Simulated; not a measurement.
# Short convergence ladders for LaO₂ (Pm, 6 atoms in the cell)

```
CELL_PARAMETERS angstrom
      4.32003     0.00000     0.00000
      0.00000     3.94590     0.00000
     -1.10215     0.00000     6.28707
ATOMIC_POSITIONS crystal
  La 0.80673 0.75000 0.20741
  La 0.19530 0.25000 0.80054
  O  0.17309 0.75000 0.54551
  O  0.82691 0.25000 0.45449
  O  0.25542 0.75000 0.03086
  O  0.74458 0.25000 0.96914
```

Base method: PBEsol without spin polarisation, default PAW files made with PBE (plane waves).

Base settings: basis.ecutwfc = 420 eV; kpoints.mp_grid.grid = 5 5 2; hamiltonian.xc = pbesol; hamiltonian.pseudopotentials = {kind: paw} (the program's default PAW files); scf.occupations.method = gaussian; scf.occupations.width = 0.1 eV.

The count of work is k-points × plane waves × bands × iterations; it is no time. Core times come from one kind of shared machine, to one figure; runs under 30 s give none.

**The cutoff for other potential files**

Level: DFT, PBEsol, plane waves, harder PAW files (source: dft) made with PBE.

In this ladder: hamiltonian.pseudopotentials = {kind: paw, source: dft}.

The second cell is the first with its lattice scaled by 0.98.

The mesh stays at the base's, so the ladder's end is converged at best in this setting alone.

The first pressure column holds the program's estimate of the finite-basis (Pulay) stress, which hides part of the cutoff error; the other is without it.

Only quantities that move along the ladder and can be compared are tabulated.

```tsv
basis.ecutwfc	free energy less the last step's (meV/atom)	energy of the compressed cell less the first (meV/atom)	pressure (GPa)	pressure without the Pulay estimate (GPa)	largest difference of a force vector from the last step's (eV/Å)	count of work / last	core time / last (rough)
420 eV	1272.43	-8.79	-5.01	-47.87	0.099	0.100	–
510 eV	362.57	-14.26	-5.18	-21.41	0.023	0.14	–
650 eV	38.24	-15.18	-5.26	-7.91	0.002	0.21	–
790 eV	2.25	-15.40	-5.27	-5.50	0.000	0.28	–
930 eV	0.37	-15.38	-5.27	-5.27	0.000	0.35	–
1115 eV	0.25	-15.38	-5.27	-5.28	0.000	0.46	0.4
1395 eV	0.11	-15.39	-5.27	-5.27	0.000	0.65	0.6
1860 eV	0.00	-15.39	-5.27	-5.27	0.000	1.0	1
```

Coarsest basis.ecutwfc that holds the energy of the compressed cell less the first within 1 meV/atom of the last step, with all finer ones: 650 eV, at 0.21 of the last step's count of work; the step before is off by 1.1 meV/atom.

Coarsest basis.ecutwfc that holds the forces within 0.02 eV/Å of the last step, with all finer ones: 650 eV, at 0.21 of the last step's count of work; the step before is off by 0.023 eV/Å.

Coarsest basis.ecutwfc that holds the free energy within 5 meV/atom of the last step, with all finer ones: 790 eV, at 0.28 of the last step's count of work; the step before is off by 38 meV/atom.

The energy difference between the two cells stays within 1 meV/atom of the last step's from 650 eV on, the total only from 930 eV on: much of the error is common to both cells and cancels.

At the lowest cutoff the pressure without the Pulay estimate lies 42.6 GPa under the last step's, the usual sign of Pulay stress in an incomplete plane-wave basis.

**The density cutoff**

The second cell is the first with its lattice scaled by 0.98.

The mesh stays at the base's, so the ladder's end is converged at best in this setting alone.

Only quantities that move along the ladder and can be compared are tabulated.

```tsv
basis.ecutrho_ratio	free energy less the last step's (meV/atom)	energy of the compressed cell less the first (meV/atom)	pressure (GPa)
2	-4.61	-15.15	-4.81
3	0.09	-15.58	-5.31
4	0.00	-15.59	-5.30
5	0.00	-15.59	-5.30
6	0.00	-15.59	-5.30
8	0.00	-15.59	-5.30
10	0.00	-15.59	-5.30
12	0.00	-15.59	-5.30
16	0.00	-15.59	-5.30
```

Coarsest basis.ecutrho_ratio that holds the free energy within 1 meV/atom of the last step, with all finer ones: 3; the step before is off by 4.6 meV/atom.

Coarsest basis.ecutrho_ratio that holds the pressure within 0.05 GPa of the last step, with all finer ones: 3; the step before is off by 0.49 GPa.

Coarsest basis.ecutrho_ratio that holds the energy of the compressed cell less the first within 0.2 meV/atom of the last step, with all finer ones: 3; the step before is off by 0.43 meV/atom.

The energy difference between the two cells stays within 1 meV/atom of the last step's from 2 on, the total only from 3 on: much of the error is common to both cells and cancels.

**The relaxed cell against the cutoff**

On LaO2 (P2_1/m, 6 atoms in the cell): atoms on their sites.

In this ladder: relax = cell and atoms.

The mesh stays at the base's, so the ladder's end is converged at best in this setting alone.

Only quantities that move along the ladder and can be compared are tabulated; the gap is left out on so coarse a mesh.

| basis.ecutwfc | relaxed volume (Å³/atom) | relaxation steps | core time / last (rough) |
|---|---|---|---|
| 250 eV | 18.059 | 88 | 0.7 |
| 355 eV | 18.214 | 65 | 1 |
| 420 eV | 14.875 | 23 | 0.5 |
| 505 eV | 14.875 | 20 | 0.5 |
| 630 eV | 14.875 | 18 | 0.6 |
| 840 eV | 14.876 | 18 | 1 |

From 420 eV on, the relaxed volume holds within 0.015 Å³/atom of the last step. The jump between 355 and 420 eV is too large and sudden for a plain basis error: the relaxations at the two lowest cutoffs end in a different structure from the others. The starting cell holds about 107 Å³ for its 6 atoms, so it is the runs from 420 eV on that collapse to a much denser structure; their volume isn't that of the starting phase.

The volume 21 % larger at the lowest cutoff than at the highest therefore doesn't measure the cutoff error of one structure. The program relaxes on a stress corrected for the finite basis.

On the base run: the starting cell comes from a database of computed structures (which also holds hypothetical and non-ambient phases and stackings), without a prior relaxation at this level. Its lattice was rescaled by up to half a per cent. One atom was moved a little off its site on purpose. Without a gap this mesh is coarse (it stands for a supercell whose shortest vector is 13 Å).

Left out of this page: 2 runs of the series failed or unconverged.

Keys are those of the program.
